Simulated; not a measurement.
# A computed series for WC: point defects

The reference is a 20-atom supercell of WC (space group P-6m2, No. 187) at its relaxed geometry.

```
CELL_PARAMETERS angstrom
      5.84393     0.00000    -2.84728
     -2.92196     5.06099     0.00000
      2.92196     0.00000     5.69455
ATOMIC_POSITIONS crystal
  W  0.00000 0.00000 0.00000
  W  0.00000 0.50000 0.00000
  W  0.40000 0.00000 0.20000
  W  0.20000 0.00000 0.60000
  W  0.40000 0.50000 0.20000
  W  0.20000 0.50000 0.60000
  W  0.80000 0.00000 0.40000
  W  0.60000 0.00000 0.80000
  W  0.80000 0.50000 0.40000
  W  0.60000 0.50000 0.80000
  C  0.16667 0.16667 0.33333
  C  0.16667 0.66667 0.33333
  C  0.56667 0.16667 0.53333
  C  0.36667 0.16667 0.93333
  C  0.56667 0.66667 0.53333
  C  0.36667 0.66667 0.93333
  C  0.96667 0.16667 0.73333
  C  0.76667 0.16667 0.13333
  C  0.96667 0.66667 0.73333
  C  0.76667 0.66667 0.13333
```

One neutral defect a cell, atoms relaxed at fixed cell.

Calculations: unnamed code, PBE, PAW, cutoff 420 eV, no spin-orbit coupling, earlier PAW set.

```tsv
case	pressure	largest displacement of a host atom from its site in the perfect cell
perfect supercell	0.0 GPa	–
H interstitial (started 1.83 Å from the nearest host atom)	(withheld)	(withheld)
Pb on a C site, unshaken start	40.7 GPa	0.24 Å
W on a C site (antisite)	32.3 GPa	0.30 Å
```

### Question
Some entries are withheld; estimate them.

### Answer

- H interstitial (started 1.83 Å from the nearest host atom), pressure: 4.0 GPa
- H interstitial (started 1.83 Å from the nearest host atom), largest displacement of a host atom from its site in the perfect cell: 0.06 Å

The cell is small, so the values are those of an ordered compound at a high defect concentration; dilute-limit values will differ. The Pb cell started from the ideal sites, but this skewed supercell with a defect has no symmetry (P1), so none was imposed on the relaxation; the other defects started slightly shaken. All final runs are without spin polarisation.
